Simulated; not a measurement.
For MgF2 (within 0.1 Å of P4₂/mnm, No. 136, 6 atoms in the cell; start mp-1072956), LDA (PAW) gives:

| Quantity | Value |
|---|---|
| cohesive energy | 5.51 eV/atom |
| band gap | 7.09 eV |

What does r²SCAN+rVV10 (plane waves, PAW) give for the same quantities?


- cohesive energy: 5.07 eV/atom (decreases by 0.44 eV/atom)
- band gap: 8.06 eV (grows by 0.97 eV)

Changes are worked out from the printed values.

Unless a cell is named, each level is at its own relaxed cell (LDA 10.42, r²SCAN+rVV10 10.74 Å³/atom).

Density-functional gaps are differences of (generalised) Kohn–Sham levels.

Caveats: the relaxation could not lower the start's symmetry, so the cell can be a saddle point above a distorted one (LDA, r²SCAN+rVV10). The program's density-functional and Hartree–Fock values are scalar-relativistic unless marked +SOC, with PAW data made under PBE.

A start named mp-… is a Materials Project structure, which need not be a measured phase.
